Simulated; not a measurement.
## Converging the k-point mesh at a smearing width of 0.05 eV: Zn (P-3m1, 2 atoms in the cell)

```
CELL_PARAMETERS angstrom
      1.33665    -2.31515     0.00000
      1.33665     2.31515     0.00000
      0.00000     0.00000     4.97475
ATOMIC_POSITIONS crystal
  Zn 0.33333 0.66667 0.26005
  Zn 0.66667 0.33333 0.75000
```

Method of the run: PBE (plane waves, PAW).

Base settings: basis.ecutwfc = 420 eV; kpoints.mp_grid.grid = 14 14 7; hamiltonian.xc = pbe; hamiltonian.pseudopotentials = {kind: paw} (the program's default PAW files); scf.occupations.method = gaussian; scf.occupations.width = 0.1 eV.

In this ladder: scf.occupations.width = 0.05 eV.

The second cell is the first with its lattice scaled by 0.98.

Only quantities that move along the ladder and can be compared are tabulated.

The count of work is k-points × plane waves × bands × iterations; it is no time. 

The starting cell has typed, rounded lattice constants, without a prior relaxation at this level. Its lattice was rescaled by up to half a per cent. One atom was moved a little off its site on purpose. The program's pressure includes its estimate of the finite-basis (Pulay) stress.

```tsv
kpoints.mp_grid.grid	free energy less the last step's (meV/atom)	energy of the compressed cell less the first (meV/atom)	pressure (GPa)	largest difference of a force vector from the last step's (eV/Å)	count of work / last
5 5 3	4.32	11.72	-0.31	0.056	0.0064
6 6 3	9.54	7.78	-0.98	0.055	0.0091
7 7 4	-30.79	5.79	-1.31	0.011	0.015
9 9 4	25.71	5.41	-1.23	0.016	0.023
11 11 5	7.99	7.58	-0.96	0.004	0.036
13 13 6	-7.92	6.21	-1.23	0.012	0.060
15 15 7	-1.62	6.55	-1.15	0.008	0.10
19 19 9	0.30	6.91	-1.08	0.002	0.17
23 23 11	0.95	6.77	-1.11	0.004	0.30
27 27 13	-0.72	6.60	-1.14	0.003	0.47
33 33 16	0.00	6.55	-1.14	0.000	1.0
```

Coarsest kpoints.mp_grid.grid that holds the forces within 0.02 eV/Å of the last step, with all finer ones: 7 7 4, at 0.015 of the last step's count of work; the step before is off by 0.055 eV/Å.

Coarsest kpoints.mp_grid.grid that holds the pressure within 0.05 GPa of the last step, with all finer ones: 23 23 11, at 0.30 of the last step's count of work; the step before is off by 0.06 GPa.

Coarsest kpoints.mp_grid.grid that holds the energy of the compressed cell less the first within 0.5 meV/atom of the last step, with all finer ones: 13 13 6, at 0.060 of the last step's count of work; the step before is off by 1.0 meV/atom.

The energy difference between the two cells stays within 1 meV/atom of the last step's from 13 13 6 on, the total only from 19 19 9 on: much of the error is common to both cells and cancels.

Keys are those of the program.
